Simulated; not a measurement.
System: GeSiC2 (model structure, from the AlGaN2 type, P-4m2, No. 115). Method: G0W0@PBEsol (hard PAW, contour deformation).

The same calculation (at the PBEsol cell, 11.085 Å³/atom) with different numerical settings; throughout: response cutoff 100 eV, empty bands 185:

```tsv
run	k mesh	quasiparticle gap on the mesh (eV)	quasiparticle gap at Γ (eV)	rough time
1	4×4×2	2.074	2.410	90 core-s
2	6×6×4	2.115	2.440	8 core-min
3	8×8×6	2.117	2.440	50 core-min
```

In the column quasiparticle gap on the mesh (eV) the first row differs from the last by -0.043 and the next to last by -0.002.

The last row is no converged limit: other settings stay fixed.

Spin–orbit coupling is not included.

Note: filled d or f shells below the valence bands can shift G0W0 gaps through exchange with them, which wasn't tested here.

A model structure was made by putting elements into a prototype or built by hand; it is no filed structure, need not be a known phase, and can be a saddle point held by its symmetry.

The program is an electronic-structure code.
